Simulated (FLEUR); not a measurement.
# Short convergence ladders for Al (Fm-3m, 1 atom in the cell)

```yaml
crystal:
  lattice:
    - [0.00000, 2.03107, 2.03107]
    - [2.03107, 0.00000, 2.03107]
    - [2.03107, 2.03107, 0.00000]
  atoms:
    - { symbol: Al, position: [0.00000, 0.00000, 0.00000] }
```

Base method: PBEsol, all-electron FLAPW (FLEUR), scalar-relativistic valence in FLEUR.

Base settings: Kmax = 4 1/bohr; GmaxXC = 16 1/bohr; xcFunctional = PBEs; jspins = 1; l_soc = F; mode = hist; fermiSmearingEnergy = 0.00367493 Htr; mesh (inpgen div1-3) = 10 10 10; inpgen gamma flag = true; Gmax = 16 1/bohr.

Core times come from one kind of shared machine, to one figure; runs under 30 s give none.

**The width of Fermi-Dirac smearing**

In this ladder: kpt_div = 16 16 16.

Narrow widths need finer meshes than wide ones, so the last steps can hold mesh noise.

Only quantities that move along the ladder and can be compared are tabulated; pressure and forces are left out, as mesh noise rules them at narrow widths.

```tsv
fermiSmearingEnergy	free energy less the last step's (meV/atom)	energy extrapolated to zero width less the last step's (meV/atom)
0.0367493 Htr	-663.80	5.18
0.0183747 Htr	-161.08	4.51
0.0110248 Htr	-54.66	3.12
0.00734986 Htr	-22.33	1.64
0.00367493 Htr	-4.09	0.41
0.00183747 Htr	0.00	0.00
```

Widest fermiSmearingEnergy that holds the energy extrapolated to zero width within 2 meV/atom of the last step, with all finer ones: 0.00734986 Htr; the step before is off by 3.1 meV/atom.

Widest fermiSmearingEnergy that holds the free energy within 5 meV/atom: not settled: the last two steps still differ by 4.1 meV/atom, over half the tolerance, so the ladder does not show it.

The extrapolation to zero width removes most of the smearing's effect on the energy.

**The width of Gaussian smearing**

In this ladder: mode = gauss; kpt_div = 16 16 16.

Narrow widths need finer meshes than wide ones, so the last steps can hold mesh noise.

Only quantities that move along the ladder and can be compared are tabulated; pressure and forces are left out, as mesh noise rules them at narrow widths.

| fermiSmearingEnergy | total energy (no entropy term) less the last step's (meV/atom) |
|---|---|
| 0.0367493 Htr | 106.27 |
| 0.0183747 Htr | 25.23 |
| 0.0110248 Htr | 8.43 |
| 0.00734986 Htr | 3.58 |
| 0.00367493 Htr | 0.54 |
| 0.00183747 Htr | 0.00 |

Widest fermiSmearingEnergy that holds the total energy (no entropy term) within 2 meV/atom of the last step, with all finer ones: 0.00367493 Htr; the step before is off by 3.6 meV/atom.

**The mesh under tetrahedron occupations**

In this ladder: mode = tetra; fermiSmearingEnergy = 0.0001 Htr.

Only quantities that move along the ladder and can be compared are tabulated.

| kpt_div | free energy less the last step's (meV/atom) | core time / last (rough) |
|---|---|---|
| 6 6 6 | 316.51 | – |
| 7 7 7 | 239.83 | – |
| 9 9 9 | 163.13 | – |
| 11 11 11 | 103.07 | – |
| 14 14 14 | 63.25 | – |
| 17 17 17 | 36.14 | – |
| 21 21 21 | 19.55 | 0.4 |
| 26 26 26 | 7.64 | 0.5 |
| 32 32 32 | 0.00 | 1 |

Coarsest kpt_div that holds the free energy within 5 meV/atom: not settled: the last two steps still differ by 7.6 meV/atom, over half the tolerance, so the ladder does not show it.

On the base run: the starting cell has typed, rounded lattice constants, without a prior relaxation at this level. Its lattice was rescaled by up to half a per cent. Values depend on the basis (sphere radii, cutoffs, local orbitals), which need not be converged.

Left out of this page: 4 runs of the series outside the window shown, repeating another row's setting, or not comparable.
